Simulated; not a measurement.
KBr (rock salt), {111} plane, cut in the gap of 1.93 Å between Br and K layers, slip along 1/2<110>. One fault in a tilted periodic cell of 12 layers (23.217 Å high, held); atoms relax along the normal alone, which with the held height raises the peaks somewhat. Slip vector 4.739 Å long. k-points: Γ-centred 6×6×1 mesh; occupations: Fermi-Dirac, 0.050 eV; spin polarisation not allowed. No spin-orbit coupling.

Predict the shape of the fault-energy line (peak, inner minima, steepest slope) from PBE.


- highest fault energy on the line = 296 mJ/m² at 0.50 of the slip
- inner minima (faults that can rest on this line) = none on the points computed
- steepest rise (ideal shear stress of rigid slip, from neighbouring points) = 2.0 GPa
- pressure of the held cell at the peak = 0.50 GPa
(fraction of slip, γ (mJ/m²)): (0.000, 0); (0.056, 16); (0.111, 55); (0.167, 107); (0.222, 160); (0.278, 207); (0.333, 245); (0.389, 273); (0.444, 290); (0.500, 296); (0.556, 290); (0.611, 273); (0.667, 245); (0.722, 207); (0.778, 160); (0.833, 107); (0.889, 55); (0.944, 16)
